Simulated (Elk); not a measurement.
# Short convergence ladders for Au (Fm-3m, 1 atom in the cell)

```xyz
1
Lattice="0.0000 2.0339 2.0339 2.0339 0.0000 2.0339 2.0339 2.0339 0.0000" Properties=species:S:1:pos:R:3 pbc="T T T"
Au     0.0000     0.0000     0.0000
```

Base method: PBEsol, all-electron FP-LAPW, Elk's shipped species files, APW+lo basis with extra local orbitals (Elk).

Base settings: xctype = 22; rgkmax = 7.5; stype = 3; swidth = 0.00367493 Ha; ngridk = 8 8 8; gmaxvr = 14 1/bohr; nxlo = 2; lorbcnd = true; rmtscf = 0.91; lmaxi = 3.

**The k-point mesh at a smearing width of 0.05 eV**

In this ladder: swidth = 0.00183747 Ha.

The second cell is the first with its lattice scaled by 0.98.

Only quantities that move along the ladder and can be compared are tabulated.

```tsv
ngridk	free energy less the last step's (meV/atom)	energy of the compressed cell less the first (meV/atom)
5 5 5	-117.21	38.46
6 6 6	75.55	53.21
7 7 7	-56.58	47.06
9 9 9	-25.29	40.59
10 10 10	22.69	42.78
15 15 15	-1.64	39.37
18 18 18	-1.13	40.34
22 22 22	-1.19	38.57
27 27 27	0.00	38.26
```

Coarsest ngridk that holds the free energy within 5 meV/atom of the last step, with all finer ones: 15 15 15; the step before is off by 23 meV/atom.

Coarsest ngridk that holds the energy of the compressed cell less the first within 1 meV/atom of the last step, with all finer ones: 22 22 22; the step before is off by 2.1 meV/atom.

**The width of Gaussian smearing**

In this ladder: stype = 0; ngridk = 13 13 13.

Narrow widths need finer meshes than wide ones, so the last steps can hold mesh noise.

Only quantities that move along the ladder and can be compared are tabulated; pressure and forces are left out, as mesh noise rules them at narrow widths.

| swidth | total energy (no entropy term) less the last step's (meV/atom) |
|---|---|
| 0.0367493 Ha | 78.63 |
| 0.0183747 Ha | 16.21 |
| 0.0110248 Ha | 4.57 |
| 0.00734986 Ha | 1.29 |
| 0.00367493 Ha | 0.22 |
| 0.00183747 Ha | 0.00 |

Widest swidth that holds the total energy (no entropy term) within 1 meV/atom of the last step, with all finer ones: 0.00367493 Ha; the step before is off by 1.3 meV/atom.

On the base run: the starting cell has typed, rounded lattice constants, without a prior relaxation at this level. Its lattice was rescaled by up to half a per cent. Values depend on the basis (sphere radii, cutoffs, local orbitals), which need not be converged.

Left out of this page: 2 runs of the series outside the window shown, repeating another row's setting, or not comparable.
